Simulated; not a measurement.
## InSb under load (space group F-43m): band-edge transport data

Consider the following.

```yaml
crystal:
  lattice:
    - [0.00000, 3.03775, 3.03775]
    - [3.03775, 0.00000, 3.03775]
    - [3.03775, 3.03775, 0.00000]
  atoms:
    - { symbol: In, position: [0.00000, 0.00000, 0.00000] }
    - { symbol: Sb, position: [0.25000, 0.25000, 0.25000] }
```

All values below come from PBEsol with spin-orbit coupling, rigid bands (plane waves, PAW). Condition of this run: hydrostatic pressure 15 GPa with spin-orbit coupling (the target of the relaxation). Cell: cell and atoms relaxed with PBEsol, then loaded as said. The zincblende structure is held here: real InSb turns into denser, metallic phases at far lower pressure, so this semiconductor at 15 GPa is hypothetical.

| Property | Value |
|---|---|
| band gap | 0.55 eV |
| electron conductivity mass (300 K, dilute) | 0.27 mₑ |
| hole conductivity mass (300 K, dilute) | 0.23 mₑ |
| effective density of states N_c (300 K) | 4.1e19 cm⁻³ |
| effective density of states N_v (300 K) | 5.5e18 cm⁻³ |
| density-of-states mass, electrons | 1.38 mₑ |
| density-of-states mass, holes | 0.36 mₑ |
| Seebeck coefficient, n-type 1e19 cm⁻³, 300 K | -352 μV/K |
| best n-type power factor at 300 K for τ = 10 fs (best axis; densities from 1e16 to 1e21 cm⁻³ tried, whether or not they can be reached) | 30 μW/(cm·K²) at 1e20 cm⁻³ |
| Seebeck coefficient, p-type 1e19 cm⁻³, 300 K | 178 μV/K |
| best p-type power factor at 300 K for τ = 10 fs (best axis; densities from 1e16 to 1e21 cm⁻³ tried, whether or not they can be reached) | 4.0 μW/(cm·K²) at 3e19 cm⁻³ |

Rigid bands; masses and Seebeck coefficients take one relaxation time τ for all states and one kind of carrier; polarons and phonon drag are left out.
